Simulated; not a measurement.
Terminations of the (110) surface of bcc Nb, measured from the surface 'clean 1x1'. Atoms come from or go to: Fe: bcc Fe, ferromagnetic, Ga: alpha gallium, Ge: germanium, Hf: hcp Hf, Mn: fcc-type Mn, layered antiferromagnet, Nb: bcc Nb, Pb: fcc Pb, Ru: hcp Ru, Sn: beta tin, Te: trigonal Te, W: bcc W, Zr: hcp Zr. ΔE is the energy of forming the row's surface from that one (negative: more stable at these reservoirs); the vacuum level's shift is aligned on the shared bottom. No zero-point or thermal terms. These are constructed structures in small cells; real faces may alloy, dewet or reconstruct in larger ones, and not all known structures of the face are among them. Slabs of six planes, with any added layer on top of these, Fermi-Dirac smearing of 0.1 eV. Bottom of the slabs: a bare face, its two planes held. Relaxed from the named starts with such symmetry as they have, on meshes of like density; energies extrapolated to zero smearing; no spin-orbit coupling, no U. Spin-polarised runs, if any, are marked in brackets, and their order is one that fits the cell; the others ran without spin. A dash marks a value that is undefined for that row (no clear gap, or no work function of a gapped slab) or was not read reliably on its mesh.

These are PBE (plane waves to 420 eV, PAW) values and carry that method's errors.

```tsv
surface	atoms added per 1x1	ΔE per 1x1 (eV)	shift of the vacuum level (eV)	work function (eV)
a pseudomorphic layer of Ge in the host's stacking	+1 Ge	-0.85	0.48	4.97
a layer of W in place of the second plane	-1 Nb, +1 W	0.00	-0.10	4.40
a cell of two sites (a+b, b-a) layer of Pb, one a cell, on the site that continues the host's stacking	+0.5 Pb	-0.41	-0.15	4.33
a layer of Zr in place of the second plane	-1 Nb, +1 Zr	0.35	0.12	4.61
a layer of Ga in place of the third plane	+1 Ga, -1 Nb	-0.41	0.03	4.52
a layer of Sn in place of the second plane	-1 Nb, +1 Sn	[?]	0.53	5.02
a cell of two sites (a+b, b-a) layer of Te, one a cell, on the site that continues the host's stacking	+0.5 Te	-1.15	0.02	4.51
a pseudomorphic layer of Ru in the host's stacking	+1 Ru	0.04	-0.11	4.39
a pseudomorphic layer of W in the host's stacking	+1 W	[?]	0.19	4.69
a layer of Fe in place of the second plane [spin, 1.6 μB a cell]	+1 Fe, -1 Nb	[?]	0.02	4.52
a layer of Mn in place of the second plane [spin, 0.6 μB a cell]	+1 Mn, -1 Nb	0.26	-0.05	4.45
a layer of Hf in place of the second plane	+1 Hf, -1 Nb	0.35	0.15	4.64
```

Question: Some entries are withheld; supply them.

Answer: 
- a layer of Sn in place of the second plane, ΔE per 1x1 (eV): 0.62
- a pseudomorphic layer of W in the host's stacking, ΔE per 1x1 (eV): 0.51
- a layer of Fe in place of the second plane [spin, 1.6 μB a cell], ΔE per 1x1 (eV): 0.29
